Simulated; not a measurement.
Starting structure for the (11-20) surface of MgB2 in its 1x1 cell (cut with top plane 2 B + Mg, bottom plane 2 B + Mg), outermost plane spacing 1.54 Å in the ideal cut.

```yaml
crystal:
  lattice:
    - [3.52094, 0.00000, 0.00000]
    - [0.00000, 5.32849, 0.00000]
    - [0.00000, 0.00000, 27.00000]
  atoms:
    - { symbol: B, position: [0.50000, 0.83333, 0.30060] }
    - { symbol: B, position: [0.50000, 0.16667, 0.30060] }
    - { symbol: Mg, position: [0.00000, 0.50000, 0.30060] }
    - { symbol: B, position: [0.50000, 0.33333, 0.35757] }
    - { symbol: B, position: [0.50000, 0.66667, 0.35757] }
    - { symbol: Mg, position: [0.00000, 0.00000, 0.35757] }
    - { symbol: B, position: [0.50000, 0.83333, 0.41454] }
    - { symbol: B, position: [0.50000, 0.16667, 0.41454] }
    - { symbol: Mg, position: [0.00000, 0.50000, 0.41454] }
    - { symbol: B, position: [0.50000, 0.33333, 0.47151] }
    - { symbol: B, position: [0.50000, 0.66667, 0.47151] }
    - { symbol: Mg, position: [0.00000, 0.00000, 0.47151] }
    - { symbol: B, position: [0.50000, 0.83333, 0.52849] }
    - { symbol: B, position: [0.50000, 0.16667, 0.52849] }
    - { symbol: Mg, position: [0.00000, 0.50000, 0.52849] }
    - { symbol: B, position: [0.50000, 0.33333, 0.58546] }
    - { symbol: B, position: [0.50000, 0.66667, 0.58546] }
    - { symbol: Mg, position: [0.00000, 0.00000, 0.58546] }
    - { symbol: B, position: [0.50000, 0.83333, 0.64243] }
    - { symbol: B, position: [0.50000, 0.16667, 0.64243] }
    - { symbol: Mg, position: [0.00000, 0.50000, 0.64243] }
    - { symbol: B, position: [0.50000, 0.33333, 0.69940] }
    - { symbol: B, position: [0.50000, 0.66667, 0.69940] }
    - { symbol: Mg, position: [0.00000, 0.00000, 0.69940] }
```

Method: PBE (plane waves to 420 eV, PAW).

Model: 24-atom slab, B16Mg8, 10.8 Å thick at the start, 11x7x1 mesh, Fermi-Dirac 0.1 eV, dipole correction, all atoms relaxed; start symmetry kept, larger cells not searched; no spin, no spin-orbit, no U.

Which atoms move most when this structure relaxes, how far, and what energy is gained?

the energy falls by 1.04 eV. Moves over a fifth of the largest (Å, atoms counted from 1):

| atom | Δx | Δy | Δz |
|---|---|---|---|
| B1 | 0.00 | 0.10 | 0.16 |
| B2 | 0.00 | -0.10 | 0.16 |
| B22 | 0.00 | 0.10 | -0.16 |
| B23 | 0.00 | -0.10 | -0.16 |
| Mg3 | 0.00 | 0.00 | -0.12 |
| Mg24 | 0.00 | 0.00 | 0.12 |

Path of the relaxation:

```
step  E − E_final (eV)  largest force component (eV/Å)
----  ----------------  ------------------------------
1                1.035                           2.239
2                0.199                           1.069
3                0.022                           0.616
4                0.001                           0.031
5                0.001                           0.031
6                0.000                           0.006
```
